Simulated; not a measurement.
Step 16 of the relaxation of Al on the Zr site + 1 H in polar orthorhombic ZrO2, charge 0: positions (Å) and forces (eV/Å). Method: PBE, PAW (plane waves to 420 eV). 2×2×2 shifted k-points, no spin polarisation. The relaxation began from host sites, with small random moves. Other starts of this defect can end lower.

```
97
Lattice="10.6476 0.0000 0.0000 0.0000 10.1959 0.0000 0.0000 0.0000 10.2564" Properties=species:S:1:pos:R:3:forces:R:3 pbc="T T T"
Al     0.2100     1.0301     1.5124    0.2090    0.1288    0.0799
Zr     2.5340     1.3750     3.8910   -0.1725    0.0201   -0.2901
Zr     3.0193     3.9106     1.4876   -0.3065   -0.1108    0.1757
Zr     5.2549     3.7675     3.9748    0.0644    0.0200    0.0517
O      0.7396     0.3267     3.1426   -0.0362   -0.1761    0.1933
O      0.7495     2.4259     0.1469   -0.1241    0.0617   -0.2021
O      1.5404     2.7607     2.5522    0.1145    0.0239    0.1677
O      1.8619     0.2944     0.6600    0.1456   -0.1577   -0.0535
O      3.5048     4.8408     3.2550    0.0363   -0.0654   -0.0664
O      3.6715     2.4778     0.1146    0.0541   -0.0552   -0.0272
O      4.2088     2.4213     2.6951    0.0319    0.0629   -0.0521
O      4.6617     4.8371     0.5927   -0.0240   -0.0508    0.0433
Zr     0.1870     1.3496     6.4492    0.0600   -0.1228   -0.0511
Zr     2.4544     1.3126     9.1151   -0.1480   -0.1102    0.1002
Zr     2.8178     3.7223     6.5023    0.1112    0.0500   -0.0124
Zr     5.1315     3.7508     9.0202    0.0049    0.0182   -0.1266
O      0.7238     0.3197     8.2568   -0.0995   -0.0216   -0.0280
O      1.2324     2.7266     5.1775   -0.0151    0.0170    0.0720
O      1.4455     2.7342     7.8439   -0.0835    0.0491   -0.0448
O      1.9542     0.3239     5.6934    0.0026    0.0250   -0.0548
O      3.3858     4.7863     8.2785   -0.0409   -0.0099    0.0008
O      3.8897     2.3677     5.2189   -0.0543    0.0081    0.0081
O      4.1056     2.3555     7.7841   -0.0362    0.0051    0.0460
O      4.6260     4.7430     5.7763   -0.0257   -0.0130    0.0172
Zr     0.1669     6.4303     1.3469    0.0282   -0.0980    0.1052
Zr     2.4923     6.4803     3.9669   -0.0640   -0.0120   -0.0895
Zr     2.8234     8.8322     1.3574   -0.1059    0.1403   -0.0049
Zr     5.1874     8.8349     3.9351   -0.0328   -0.0026    0.0179
O      0.8038     5.3827     3.1241   -0.0557    0.0580    0.0476
O      1.1998     7.7898     0.0919   -0.0498   -0.0102   -0.0078
O      1.4811     7.8246     2.6647   -0.0099   -0.0036    0.0103
O      1.9406     5.3470     0.5661   -0.0846    0.0532   -0.0512
O      3.4278     9.9056     3.1335    0.0333   -0.0144    0.0461
O      3.8585     7.4716     0.0751    0.0308    0.0092    0.0316
O      4.1560     7.4900     2.6492   -0.0064    0.0187   -0.0175
O      4.5464     9.9042     0.5410    0.0226    0.0184    0.0084
Zr     0.1346     6.4102     6.4917    0.0912    0.0708    0.0044
Zr     2.4813     6.4512     9.0306    0.0529    0.0317   -0.0187
Zr     2.8091     8.8464     6.4901    0.0278   -0.0051    0.0644
Zr     5.1455     8.8378     9.0250   -0.1194    0.0287   -0.0305
O      0.7125     5.4291     8.2858   -0.0427   -0.0365   -0.0031
O      1.2011     7.8067     5.2268   -0.0345   -0.0263    0.0048
O      1.4602     7.8311     7.7835   -0.0414   -0.0237    0.0038
O      1.9550     5.4253     5.7507   -0.0422    0.0038    0.0148
O      3.3521     9.8796     8.3021    0.0138   -0.0627   -0.0155
O      3.8716     7.4767     5.2188   -0.0035    0.0048   -0.0037
O      4.1161     7.4795     7.7655    0.0019    0.0262    0.0100
O      4.6066     9.8572     5.7354   -0.0123   -0.0020   -0.0258
Zr     5.4516     1.3228     1.3779   -0.0355   -0.0156    0.0566
Zr     7.8648     1.3148     3.8669    0.1053   -0.0006   -0.1119
Zr     8.1128     3.7481     1.3182    0.0892   -0.0656    0.1823
Zr    10.5121     3.6630     3.7946    0.1095   -0.1191   -0.3186
O      6.0729     0.2994     3.1478    0.0256   -0.0267   -0.0032
O      6.3262     2.6751     0.0794    0.0850    0.0290    0.0305
O      6.8443     2.6929     2.6375    0.0530    0.0415   -0.0737
O      7.2303     0.3384     0.5941    0.0536   -0.0265   -0.0208
O      8.7737     4.7222     3.1350    0.0129   -0.0171   -0.0479
O      8.8638     2.6386    -0.1784    0.0374    0.0895    0.0118
O      9.5878     2.2502     2.4122   -0.1672    0.1029   -0.0023
O      9.9322     4.7969     0.5432    0.0113    0.0011   -0.0202
Zr     5.4797     1.3589     6.4708   -0.0499   -0.0055   -0.0234
Zr     7.7538     1.3515     9.0170   -0.1151   -0.0492   -0.0129
Zr     8.1751     3.7168     6.3977   -0.1986    0.0276   -0.1495
Zr    10.3520     3.7524     8.9549    0.1839   -0.1486    0.4554
O      6.0068     0.3132     8.2506    0.0432    0.0066    0.0250
O      6.5731     2.6970     5.1948    0.0434   -0.0258    0.0178
O      6.7585     2.7517     7.7446    0.0422    0.0124    0.0350
O      7.2714     0.3210     5.7084    0.0110    0.0135    0.0016
O      8.7149     4.8382     8.1575    0.0534   -0.0985   -0.0474
O      9.2289     2.3577     5.0753    0.0340    0.0585    0.0618
O      9.4179     2.3641     7.6389    0.0540    0.0336    0.0463
O      9.9338     4.7553     5.6581    0.0257   -0.0490    0.0299
Zr     5.5374     6.5120     1.3434   -0.0161    0.0679    0.1016
Zr     7.8676     6.4349     3.8995   -0.0432   -0.0634    0.0086
Zr     8.1697     8.8820     1.3382    0.0993    0.0661    0.1180
Zr    10.5059     8.8228     3.9265    0.0472    0.2008   -0.1774
O      6.1221     5.4055     3.1200    0.0123   -0.0015   -0.0599
O      6.5259     7.8590     0.0557    0.0720    0.0297    0.0469
O      6.8245     7.8098     2.6357    0.0191    0.0499   -0.0881
O      7.2814     5.4514     0.5547    0.0314   -0.0575    0.0104
O      8.7254     9.8089     3.1863   -0.0293   -0.0094   -0.0181
O      9.1842     7.5070     0.0830   -0.0202    0.0685   -0.0146
O      9.4822     7.4357     2.6546   -0.0040   -0.0081   -0.0358
O      9.9176     9.9414     0.6501   -0.1515   -0.1147   -0.1433
Zr     5.4956     6.4504     6.4874    0.0197   -0.0497   -0.0210
Zr     7.8324     6.4763     9.0239   -0.0440    0.0014   -0.0077
Zr     8.1625     8.8528     6.4799   -0.0556   -0.0077   -0.0591
Zr    10.4754     8.8748     9.0764    0.1477    0.0897    0.0287
O      6.0486     5.4420     8.2928    0.0335    0.0061    0.0234
O      6.5426     7.7995     5.1938    0.0123    0.0158    0.0015
O      6.7853     7.8194     7.7502    0.0270    0.0346    0.0215
O      7.2421     5.3915     5.6688    0.0484   -0.0161    0.0055
O      8.7021     9.8746     8.2962    0.0307   -0.0314    0.0398
O      9.1904     7.4653     5.2165    0.0486    0.0124    0.0291
O      9.4579     7.4970     7.7814   -0.0030    0.0369    0.0128
O      9.9357     9.8718     5.7206    0.0074   -0.0058    0.0310
H      0.8847     2.9621     0.9631   -0.0623    0.1531   -0.0241
```

The cell's energy here lies 0.20 eV above the relaxed end, reached after 30 steps.
